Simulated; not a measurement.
Starting geometry of a relaxation of a model of amorphous Si18O26C12H24, as a machine-learned potential (CHGNet) left it. It is a model cell: composition and starting density were chosen by hand, and all elements were melted together.

```
C6H12O13Si9
1.0
   10.64564     0.00000     0.00000
    0.00000    10.64564     0.00000
    0.00000     0.00000    10.64564
Si O C H
18 26 12 24
Direct
  0.29875   0.46840   0.19753
  0.24965   0.02257   0.58463
  0.72033   0.45161   0.23820
  0.52963   0.52147   0.02238
  0.22030   0.65925   0.38121
  0.06932   0.44811   0.53262
  0.05402   0.87553   0.41891
  0.79850   0.50264   0.76491
  0.00725   0.08207   0.72701
  0.78015   0.96024   0.13856
  0.99762   0.42731   0.14788
  0.00399   0.32156   0.87764
  0.59125   0.80902   0.98486
  0.01583   0.91005   0.96680
  0.83617   0.05944   0.47755
  0.68466   0.18330   0.29587
  0.22405   0.28072   0.71799
  0.64783   0.27354   0.80575
  0.93267   0.44833   0.83333
  0.67223   0.85579   0.10780
  0.18474   0.36315   0.59766
  0.15302   0.44099   0.16136
  0.01631   0.96475   0.81955
  0.29465   0.91300   0.68120
  0.12784   0.77135   0.33009
  0.30574   0.60886   0.26376
  0.52690   0.67493   0.01868
  0.69354   0.79966   0.86909
  0.39264   0.47541   0.07589
  0.84305   0.89130   0.26884
  0.16440   0.12413   0.68463
  0.65533   0.47343   0.09593
  0.35989   0.11658   0.53627
  0.94661   0.06351   0.59231
  0.94913   0.20461   0.79411
  0.16333   0.97543   0.47009
  0.15503   0.32767   0.84548
  0.99645   0.33012   0.45721
  0.35238   0.35929   0.29024
  0.88521   0.96639   0.03018
  0.97341   0.73827   0.65439
  0.72191   0.09754   0.16878
  0.13757   0.53978   0.43092
  0.22294   0.05728   0.17298
  0.14472   0.12372   0.12807
  0.72421   0.36681   0.67369
  0.89872   0.31489   0.37513
  0.41281   0.38492   0.40745
  0.69772   0.99065   0.56088
  0.97537   0.28135   0.04250
  0.65880   0.58629   0.33205
  0.90555   0.94404   0.36623
  0.99737   0.78613   0.55853
  0.05996   0.19079   0.08097
  0.88164   0.39798   0.27085
  0.82195   0.20963   0.39651
  0.56822   0.12297   0.34748
  0.48995   0.90080   0.95619
  0.87422   0.25068   0.04680
  0.68510   0.89224   0.53190
  0.79117   0.31187   0.61739
  0.66177   0.77166   0.78813
  0.71541   0.99213   0.66244
  0.31597   0.83190   0.64319
  0.57075   0.18045   0.73259
  0.64079   0.31552   0.25279
  0.55883   0.60410   0.31338
  0.99389   0.77378   0.94852
  0.35856   0.26122   0.73598
  0.48929   0.45376   0.39834
  0.34631   0.41889   0.47843
  0.53424   0.47178   0.89109
  0.96092   0.54034   0.07425
  0.30350   0.70705   0.48443
  0.71086   0.67061   0.30353
  0.67235   0.57371   0.43360
  0.40512   0.09400   0.45940
  0.65258   0.40134   0.60737
  0.60956   0.04116   0.54366
  0.45250   0.29586   0.44035
```

Method: PBE, scalar-relativistic without spin-orbit coupling (plane waves to 420 eV, PAW). Sampling: the zone centre alone; Fermi-Dirac width 0.02 eV; no spin polarisation. The cell may change its volume and shape.

Neighbours within Si-Si 2.60 Å, Si-O 2.00 Å, Si-C 2.19 Å, Si-H 1.72 Å, O-O 1.58 Å, O-C 1.62 Å, O-H 1.20 Å, C-C 1.78 Å, C-H 1.32 Å, H-H 0.90 Å count as bonded. Two cations that share two anions don't count as bonded, nor two that share one unless they lie closer than Si-Si 2.38 Å, Si-C 2.00 Å, C-C 1.63 Å.

**Question.** What does the relaxation do?

**Answer.** The energy falls by 97 meV/atom in 70 steps, and the largest force component goes from 1.90 to 0.014 eV/Å. The run converged. The volume changes by +0.2 %, to 1208.7 Å³ (the energy change holds a step of up to some meV/atom where a fresh plane-wave basis is taken at the new cell). Stress components of up to 0.1 GPa stay. Mean coordination at one set of cut-offs (metal atoms count anions alone where O, N, F or Cl are present): Si 3.67 to 3.78, O 1.96 to 1.96, C 3.17 to 3.25, H 1.04 to 1.00. A later run seeded with moments lost them.

**Question.** Which 6 atoms move most, and how (Å, apart from the cell's own change and a common shift)?

**Answer.** 
```csv
atom,dx,dy,dz
H65,-1.19,2.96,0.80
H68,1.79,1.72,0.05
H64,1.25,1.65,-0.10
H60,-1.00,0.83,-1.04
H77,-0.92,1.05,-0.69
H63,-0.52,-0.81,-0.93
```
